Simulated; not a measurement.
Take Rh in the fcc (Cu type) structure (space group Fm-3m, No. 225; a = 3.832 Å; relaxed with 0.1 eV smearing) as the base. Axes: x, y, z lie along the cube axes.

(Cell as relaxed with PBE.)

Levels (PAW, earlier PAW set): PBE (420 eV, no SOC); r2SCAN (500 eV, no SOC).

Each level relaxes its own structure.

```tsv
base	PBE	r2SCAN
volume per atom	14.07 Å³	13.74 Å³
lattice parameter a	3.832 Å	3.802 Å
band gap	zero	zero
```

Now apply this change: biaxial strain +0.69 %, plane normal [001], relaxed out of plane (Cartesian); in-plane vectors clamped, the third vector and the atoms free.

```tsv
quantity	PBE	r2SCAN
energy relative to the base (free energy F)	+1.7 meV/atom	(withheld)
out-of-plane strain	-0.61 %	(withheld)
shortest interatomic distance	2.711 Å	(withheld)
mean in-plane stress (compression positive)	-2.8 GPa	(withheld)
```

Problem. Predict the r2SCAN column.

Solution. 
- energy relative to the base (free energy F), r2SCAN: +1.8 meV/atom
- out-of-plane strain, r2SCAN: -0.62 %
- shortest interatomic distance, r2SCAN: 2.689 Å
- mean in-plane stress (compression positive), r2SCAN: -3.1 GPa

PBE's shortest interatomic distance lies 0.022 Å above r2SCAN's (0.8 %); PBE's in-plane stress lies 0.24 GPa above r2SCAN's. Neither level is exact; r2SCAN is the comparison here, not a measurement.

No phonon test of stability was made. The final runs are not spin-polarised.
